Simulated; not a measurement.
## Mo: energy against volume

Mo (bcc, Im-3m, 15.062 Å³/atom at rest, cube axes along x, y and z) under an equal strain ε along all three axes. LDA in a plane-wave DFT program (PAW, default set), 420 eV, 30×30×30 Γ-centred mesh, Fermi-Dirac smearing 0.10 eV; ions are relaxed within the symmetry of each cell.

Here V stands for volume and E for E less E0.

| volume (Å³/atom) | E less E0 (meV/atom) | pressure (GPa) |
|---|---|---|
| 13.747 | ? | ? |
| 14.176 | 52.29 | 20.06 |
| 14.395 | 28.86 | 14.55 |
| 14.615 | 12.54 | 9.37 |
| 14.837 | 3.03 | 4.53 |
| 15.062 | 0.00 | 0.00 |
| 15.289 | 3.16 | -4.23 |
| 15.519 | 12.21 | -8.19 |
| 15.750 | 26.87 | -11.87 |
| 15.984 | 46.88 | -15.31 |

Taking the third-order Birch-Murnaghan form, a cubic in V^(-2/3) for E over the 9 complete rows: With u = V^(-2/3) - 0.164, the rows have u = 0.006725, 0.004989, 0.003289, 0.001616, -0.000037, -0.001664, -0.003272, -0.004848, -0.006405. Least squares gives E = 0.008 + 26.99·u + 1149698·u² + 415391·u³. Residuals (row less fit): -0.022, 0.050, -0.008, -0.026, -0.009, 0.015, -0.004, 0.019, -0.011; standard error 0.030 (degrees of freedom: 5). Its minimum lies at u = -0.000012, so V0 = (0.163988)^(-3/2) = 15.06. There d²E/du² = 2299000 and d³E/du³ = 2492000, so B0 = (4/9) × 15.06^(-7/3) × 2299000 × 0.160218 = 292 GPa (the last factor turns the table's units into GPa).

Question: Predict the withheld E at V = 13.747 from the fit, and compare with the calculation.

Answer: u = 0.010259, so E = 0.008 + 26.99 × 0.010259 + 1149698 × 0.010259² + 415391 × 0.010259³ = 121.736 meV/atom. The calculation gives 121.85 meV/atom, 0.114 meV/atom above the prediction (0.1 % of the calculated value). The row lies outside the fitted rows, so this is an extrapolation. From the scatter of the fitted rows alone, a prediction at this place has a standard error of 0.143 meV/atom, so the miss is 0.8 times that.

In a metal these values are sensitive to mesh and smearing; energies are taken to zero smearing, stresses follow the free energy. Other structures, which can take over under pressure, weren't tried. Rows are the converged runs of the series near zero and its far end; series whose fitted rows scatter by over a few per cent of the range, as at a crossing or softening among them, aren't shown in this form.
